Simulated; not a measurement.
Band offset of Si/ZnS (110) on Si by the potential line-up, from a (110) superlattice of 11 layers of Si and 9 of ZnS (both in the zinc blende type), in-plane lattice that of Si; the cell holds Si22Zn9S9. Offsets are the edge of ZnS less that of Si.

Levels used, each named beside its values: PBE (plane waves to 420 eV, PAW); HSE06 (plane waves to 420 eV, PAW). Geometries and values that name no level are of the first. No spin–orbit coupling; PBE gaps are too small against experiment. Its k-point mesh 6×5×1, Fermi–Dirac width 0.01 eV. HSE06 ran on meshes of its own (5×4×5); its edges and gaps are taken over the mesh and over extra points off it, mostly where PBE has its edges.

```
quantity (eV)                                           Si    ZnS
---------------------------------------------------  -----  -----
valence edge over the bulk's mean potential (HSE06)  4.333  1.431
conduction edge over the same (HSE06)                5.494  4.603
```

In the superlattice the mean electrostatic potential energy in ZnS lies +1.243 eV against that in Si (PBE).

Task: Work out the offsets and the type of alignment.

Result: Valence: 1.431 − (4.333) + (+1.243) = -1.66 eV. Conduction: 4.603 − (5.494) + (+1.243) = +0.35 eV. The junction is type I (straddling).
